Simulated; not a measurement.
The reference is BaMnO3 in the cubic perovskite structure (space group Pm-3m, No. 221; a = 3.881 Å; ferromagnetic; a cell from a computed database, its experimental status unchecked).

Computed with plane-wave PAW DFT at the PBEsol level (unnamed code 420 eV), scalar-relativistic without spin-orbit coupling.

Base values:

```
Item                         Value
-------------------  -------------
Largest site moment        2.41 μB
Magnetic state       ferromagnetic
Band gap                      zero
Pressure                   0.0 GPa
```

The change: the cell is scaled by 0.9866 in all directions, atoms relaxed at fixed cell.

Problem. What does the calculation give for the largest site moment after the change?

Solution. The largest site moment drops by 0.058 μB to 2.36 μB.

Problem. How does this affect the energy relative to the base?

Solution. The energy goes up by 11 meV/atom.

Problem. How does this affect the magnetic state?

Solution. The magnetic state remains ferromagnetic.

Problem. How does this affect the band gap?

Solution. The band gap is still zero.

Problem. Estimate the effect on the pressure.

Solution. The pressure goes from zero to 7.8 GPa.

The cells carry an imposed strain or load. Whether these cells are dynamically stable was not tested. No Hubbard U is applied and the magnetic state is the run's own (BaMnO3 ferromagnetic); other magnetic orders, which need larger cells, were not tried and can change the gap. Many cubic perovskites are stable only at high temperature; tilts and polar distortions were not tested.
